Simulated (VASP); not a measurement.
# BP: band gap against strain

BP (zinc blende, F-43m, 11.746 Å³/atom at rest, cube axes along x, y and z) under an equal strain ε along x and y, with z held. PBE in VASP (plane waves, PAW), 600 eV, 12×12×12 Γ-centred mesh, Gaussian smearing 0.05 eV; ions are relaxed within the symmetry of each cell. Gaps are the smallest on the run's k-mesh, which can miss an edge that lies off it, without spin-orbit coupling; in all rows the valence edge lies at Γ and the conduction edge at about 1.2 Å⁻¹ from Γ.

Here s stands for strain and Eg for gap.

| strain (%) | gap (eV) |
|---|---|
| -3.00 | ? |
| -1.50 | 1.08 |
| -1.00 | 1.14 |
| -0.50 | 1.19 |
| 0.00 | 1.24 |

Taking a straight line for Eg over the 4 complete rows: Means: s -0.75000, Eg 1.162. About the means, the sum of products is 0.13250 and the sum of squares of s is 1.2500; the slope is their ratio. Least squares gives Eg = 1.242 + 0.1060·s. Residuals (row less fit): -0.003, 0.004, 0.001, -0.002; standard error 0.004 (degrees of freedom: 2). Over these rows the gap moves by 11 ± 0.3 eV per unit strain.

Problem. What does the fit predict for Eg at s = -3.00, and how far is the calculated value from it?

Solution. Eg = 1.242 + 0.1060 × (-3.0) = 0.924 eV. The calculation gives 0.92 eV, which the fit meets to the printed digits. The row lies outside the fitted rows, so this is an extrapolation. The fitted rows scatter only by rounding.

Rows are the converged runs of the series near zero and its far end; series whose fitted rows scatter by over a few per cent of the range, as at a crossing or softening among them, aren't shown in this form. Most that stay on the fit to the last digits aren't either.
